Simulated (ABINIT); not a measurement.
Input and output of a self-consistent single point for a sheet of PtSe2 (3 atoms in the cell) (ABINIT).

Method of the run: PBE, PAW (JTH v2.0 PBE PAW) (plane waves; ABINIT).

The change in words: atoms moved at random. Reference geometry:
```
PtSe2
1.0
    3.61926     0.00000     0.00000
   -1.80963     3.13437     0.00000
    0.00000     0.00000    16.98204
Pt Se
1 2
Direct
  0.00000   0.00000   0.50000
  0.33333   0.66667   0.58780
  0.66667   0.33333   0.41220
```

Reference input (self-consistent single point, DFT, PBE, plane waves, PAW (JTH v2.0 PBE PAW)): pseudos = [Pt.GGA_PBE-JTH.xml, Se.GGA_PBE-JTH.xml]; ecut = 21 Ha; pawecutdg = 42 Ha; pawxcdev = 0; ixc = 11; occopt = 7; tsmear = 0.00499791 Ha; ngkpt = 9 9 1; nshiftk = 1; shiftk = 0 0 0; potentials = JTH v2.0 PBE PAW; nband = 16. This run's input differs from it in these lines:

```diff
@@ -3,6 +3,6 @@
 pseudos "Pt.GGA_PBE-JTH.xml, Se.GGA_PBE-JTH.xml"
-acell 3.6192562085 3.6192562085 16.9820380000 Angstrom
+acell 3.6192560000 3.6192563128 16.9820380000 Angstrom
 rprim
-         1.0000000000   -0.0000000134    0.0000000000
-        -0.4999999884    0.8660254105    0.0000000000
+         1.0000000000    0.0000000000    0.0000000000
+        -0.4999999568    0.8660254287    0.0000000000
          0.0000000000    0.0000000000    1.0000000000
@@ -13,7 +13,8 @@
 xcart
-         0.0000000000    0.0000000000   16.0457004290
-         0.0000000528    3.9487311683   18.8633254243
-         3.4197015309    1.9743655384   13.2280754337
+         0.0256135628   -0.1189357896   16.1118728976
+        -0.0057587770    3.9873105016   18.7296005569
+         3.3998465217    2.0547223818   13.2956278325
 ecut 21
 pawecutdg 42
+pawovlp -1
 pawxcdev 0
```

Output (repeated stretches shortened):

```
--- !BeginCycle
solver: {iscf: 17, nstep: 60, nline: 4, wfoptalg: 10, }
tolerances: {tolvrs: 1.00E-08, }
...

     iter   Etot(hartree)      deltaE(h)  residm     nres2
 ETOT  1  -46.165359402666    -4.617E+01 2.664E-02 1.678E+01
 ETOT  2  -46.337072081743    -1.717E-01 4.255E-03 2.342E+01
 ETOT  3  -46.191761362153     1.453E-01 6.134E-03 2.138E+00
 ETOT  4  -46.212966874209    -2.121E-02 9.573E-04 5.045E-01
 ETOT  5  -46.212952502887     1.437E-05 8.341E-04 1.759E-01
   [... 19 lines left out ...]
 ETOT 25  -46.212888625753    -6.919E-06 9.229E-06 1.119E-06
 ETOT 26  -46.212890641960    -2.016E-06 5.029E-06 3.392E-07
 ETOT 27  -46.212891607914    -9.660E-07 9.733E-06 3.808E-08
 ETOT 28  -46.212891665972    -5.806E-08 1.733E-06 8.179E-09
 At SCF step   28       nres2   =  8.18E-09 < tolvrs=  1.00E-08 =>converged.

 Cartesian components of stress tensor (hartree/bohr^3)
  sigma(1 1)= -4.09602681E-05  sigma(3 2)= -6.61565528E-06
  sigma(2 2)= -4.32188181E-05  sigma(3 1)= -5.37000252E-07
  sigma(3 3)=  3.91000133E-05  sigma(2 1)=  2.32641781E-07

 ----iterations are completed or convergence reached----

 reduced coordinates (array xred) for    3 atoms
      -0.006294999968     -0.020079999906      0.502061997807
       0.335747998556      0.673179997086      0.583632997447
       0.670546997083      0.346899998492      0.414304998190
 cartesian forces (eV/Angstrom) at end:
    1     -0.29960935918162     1.44241999781109    -0.74828893625338
    2      0.16195599799247    -0.66613971749577    -0.08482126886506
   [... lines left out ...]
 Fermi (or HOMO) energy (hartree) =  -0.07920   Average Vxc (hartree)=  -0.15426
   [... lines left out ...]
'-kT*entropy'       : -7.74348210175094E-09
total_energy        : -4.62128777635082E+01
total_energy_eV     : -1.25751635609808E+03
...

-Cartesian components of stress tensor (GPa)         [Pressure=  4.4209E-01 GPa]
- sigma(1 1)= -1.20509249E+00  sigma(3 2)= -1.94639265E-01
- sigma(2 2)= -1.27154131E+00  sigma(3 1)= -1.57990902E-02
- sigma(3 3)=  1.15036191E+00  sigma(2 1)=  6.84455635E-03

 Calculation completed.
```

The run converged in 28 iterations. Against the reference run the free energy stays essentially unchanged (within 1 meV/atom), the largest force goes from 1.110 to 1.652 eV/Å and the gap on the mesh goes from 0.804 to 0.890 eV.

The starting cell was generated: these elements placed on a structure prototype, without a prior relaxation; it need not be a known phase or ordering of this composition. Its lattice was rescaled in the plane by a random factor within 2.5 % of one. For this run, on top of that: atoms moved at random. Spin-orbit coupling is off. Forces in this geometry exceed 1 eV/Å.

Cost on one core of a shared machine: roughly 4 min.
